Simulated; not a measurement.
# (Ti,Al)C: Al$_{7}$TiC$_{8}$

A 16-atom cell of (Ti,Al)C started in the rock salt structure, site fractions Ti 0.125, Al 0.875, short-range order -0.14 in the first shell of the mixed sites (0 is random, a negative value favours unlike neighbours), an ordered arrangement whose ideal space group is Fm-3m (the relaxed coordinates are detected as R3m only because of small leftover displacements).

The mixing enthalpy is taken against the end members in the rock salt type (which need not be the stable form of AlC), relaxed in the same cell and mesh.

Level of theory: PBE (plane waves to 420 eV, PAW). Spin–orbit coupling is left out; the runs are not spin-polarised. Its k-point mesh 6×6×6, Fermi–Dirac width 0.05 eV.

- volume per atom = 9.82 Å³
- Al–C bonds = 2.140 Å on average, from 2.126 to 2.144 (42)
- C–Ti bonds = 2.156 Å on average, from 2.154 to 2.158 (6)
- mixing enthalpy per site of the mixed sublattice = 104 meV
- departure of the mean lattice parameter from Vegard's line = under 0.15 %

```xyz
16
Lattice="0.0000 4.2834 4.2834 4.2834 0.0001 4.2834 4.2834 4.2834 0.0000" Properties=species:S:1:pos:R:3 pbc="T T T"
Al    -0.0005     0.0012    -0.0006
Al     2.1408     2.1425    -0.0005
Ti     2.1410     0.0011     2.1408
Al     4.2828     2.1424     2.1407
Al    -0.0003     2.1426     2.1407
Al     2.1417     4.2839     2.1414
Al     2.1408     2.1426     4.2825
Al     4.2828     4.2845     4.2828
C      2.1423     2.1551     2.1425
C      4.2696     4.2825     2.1425
C      4.2839     2.1410     4.2840
C      6.4258     4.2825     4.2982
C      2.1423     4.2825     4.2699
C      4.2840     6.4244     4.2841
C      4.2980     4.2825     6.4259
C      6.4258     6.4102     6.4260
```
